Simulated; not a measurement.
Nb2O5 (C2/m, No. 12, 7 atoms in the cell; start mp-1595) was calculated with PBEsol (plane waves, PAW).

Run with plane-wave cutoff 520 eV, 10×10×8 k mesh (along the axes of the cell as run), Fermi–Dirac smearing 0.01 eV, no spin polarisation, scalar-relativistic PAW data made under PBE.

Cell (relaxed at this level):

```
Nb2O5
1.0
    6.43325    -1.91020     0.00994
    6.43325     1.91020     0.00994
   -0.05206     0.00000     3.95940
Nb O
2 5
Cartesian
 10.93116   0.00000   3.72748
  1.88328   0.00000   0.25180
 10.92597   0.00000   1.94406
  1.88847   0.00000   2.03522
  0.00000   0.00000   0.00000
  8.81124   0.00000   0.02869
  4.00320   0.00000   3.95059
```

Q: Estimate the band gap, smallest direct gap on the k points sampled and Γ–Γ gap that the calculation returns.

A: 
- band gap: 2.19 eV
- smallest direct gap on the k points sampled: 2.91 eV
- Γ–Γ gap: 3.13 eV

Spin–orbit coupling is not included.

Computed values are for the static lattice.

It cost about 50 core-seconds (a rough figure) of CPU time.

A start named mp-… is a Materials Project structure, which need not be a measured phase.
